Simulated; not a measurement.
AgInTe2: energy against strain

AgInTe2 (chalcopyrite, I-42d, 33.008 Å³/atom and stress up to 0.01 GPa in the relaxed cell, c along z) under a strain ε along a (axis x), the other axes held. PBEsol in a plane-wave DFT program (PAW, default set), 420 eV, 7×7×7 Γ-centred mesh, Fermi-Dirac smearing 0.05 eV; ions are relaxed, or left where forces stay under 0.02 eV/Å, within the symmetry of each cell.

Here s stands for strain and y for E less E0.

```
strain (%)  E less E0 (meV/atom)
----------  --------------------
-1.50                       1.30
-0.75                       0.31
0.00                        0.00
0.75                        0.34
1.50                        1.31
3.00                           ?
```

The 5 complete rows are fitted with a parabola, y against s. Least squares gives y = -0.001 + 0.0067·s + 0.5803·s². Residuals (row less fit): 0.005, -0.010, 0.001, 0.010, -0.005; standard error 0.011 (degrees of freedom: 2). Twice the quadratic coefficient over the volume, 2 × 0.5803 meV × 10⁴ × 0.1602 / 33.008 Å³, is the elastic constant C11 = 56.3 ± 0.5 GPa (± standard error of the fit, which holds the terms cut off).

### Question
Estimate the missing y (s = 3.00); what did the run itself give?

### Answer
y = -0.001 + 0.0067 × 3.00 + 0.5803 × 3.00² = 5.242 meV/atom. The calculation gives 5.11 meV/atom, 0.132 meV/atom below the prediction (2.6 % of the range of y in the table). The row lies outside the fitted rows, so this is an extrapolation. From the scatter of the fitted rows alone, a prediction at this place has a standard error of 0.046 meV/atom, so the miss is 2.9 times that.

A polynomial of degree 3 through the 8 other runs of the series gives 5.11 there, so most of the miss is curvature that the fit leaves out. This level leaves no gap over 0.05 eV at strain 1.50, 3.00 %. The start is a measured cell from the literature; how it stands against other phases or cation orders wasn't checked. Spin-orbit coupling is left out, which can shift these values for the heavy elements here. Rows are the converged runs of the series near zero and its far end; series whose fitted rows scatter by over a few per cent of the range, as at a crossing or softening among them, aren't shown in this form, nor equations of state whose B0' disagrees with the runs' pressures. Most that stay on the fit to the last digits aren't either.
